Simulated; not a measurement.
Worked sum: formation energy of NiGe (Pnma) from the elements

This concerns the formation energy of NiGe (Pnma) from the elements. Reaction: Ge (diamond) + Ni (fcc) → NiGe (Pnma). A negative value means that the right-hand side lies lower. The value is per atom of the solid.

NiGe (Pnma), 8 atoms in the cell; this is a cell whose start was taken from, or built on, an entry of a structure database, and that this text hasn't matched to a measured one; spin state with PBE: no moments. Conventional cell: a = 5.4110 Å, b = 3.4764 Å, c = 5.8372 Å, α = β = γ = 90.00°.

Ni (fcc, Fm-3m), 1 atom in the cell; spin state with PBE: net moment 0.6 μB a cell.

The program with PAW potentials; structures come from PBE relaxations, nuclei static, no net charge. The program runs with its default PAW set. Other levels take these structures. The lattices are those relaxed with PBE, so at other levels the solids can be strained, which adds to the spread. A dispersion term (D3(BJ), or D4 for r2SCAN) was computed beside these levels and is taken off wherever the name lacks it. The PAW files were made for PBE and serve at the other functionals too. Space groups of crystals are read within 0.01 Å. Spin states are those reached from the starting moments, not proven ground states.

Total energies of the cells in eV, at zero smearing width. They compare only within one column; the weights balance every element.

```csv
cell,atoms,weight,PBE,RPBE
NiGe (Pnma),8,+1,-40541.25140,-40583.95011
Ge (diamond),2,−2,-8589.96473,-8601.41888
Ni (fcc),1,−4,-5839.72159,-5844.73314
```

PBE: (-40541.25140) − 2 × (-8589.96473) − 4 × (-5839.72159) = -2.436 eV; dividing by 8 atoms gives -0.30 eV/atom.

RPBE: (-40583.95011) − 2 × (-8601.41888) − 4 × (-5844.73314) = -2.180 eV; dividing by 8 atoms gives -0.27 eV/atom.

What follows from the PBE value: A formula unit of NiGe has 2 atoms, so it forms with -0.3044 × 2 = -0.609 eV, or -58.8 kJ/mol at 96.485 kJ/mol per eV.
